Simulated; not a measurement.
# (Al,In)As alloys, zinc blende start, 54-atom cells

Cells and atoms relaxed. Order is of the mixed sites (0 random, negative unlike neighbours favoured); cells of high symmetry are ordered arrangements. Sheared cells and those that changed their type are left out. Enthalpies are against end members in the zinc blende type.

Level of theory: PBE (plane waves to 420 eV, PAW). Scalar-relativistic, without spin–orbit coupling; PBE gaps are too small against experiment.

```tsv
site fractions	space group	order in the first shell	volume (Å³/atom)	mixing enthalpy (meV a site of the first mixed sublattice)	PBE gap (eV)
Al 0.185, In 0.815	P1	-0.02	28.33	21	0.02
Al 0.259, In 0.741	P1	-0.06	27.83	25	0.02
Al 0.630, In 0.370	P1	-0.03	25.56	32	0.77
```
